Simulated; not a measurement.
System: CsCl-type CuZn. Method: BLYP (PAW).

Numerical settings: plane-wave cutoff 520 eV, 16×16×16 k mesh, Fermi–Dirac smearing 0.1 eV, perturbation theory, no spin polarisation, scalar-relativistic PAW data made under PBE.

Computed at the level's own relaxed cell.

```yaml
crystal:
  lattice:
    - [3.02872, 0.00000, 0.00000]
    - [0.00000, 3.02872, 0.00000]
    - [0.00000, 0.00000, 3.02872]
  atoms:
    - { symbol: Zn, position: [0.50000, 0.50000, 0.50000] }
    - { symbol: Cu, position: [0.00000, 0.00000, 0.00000] }
```

Harmonic phonon frequencies (cm⁻¹; i marks an imaginary mode):

| q point | frequencies |
|---|---|
| Γ | 0 0 0 156 156 156 |
| X | 107 107 111 111 127 153 |
| M | 28i 28i 118 125 188 188 |

Imaginary modes appear, so the structure is dynamically unstable at this level.

Note: the run finds an imaginary mode (28i cm⁻¹), so the cell is a saddle point at this level.

The program is a first-principles code.
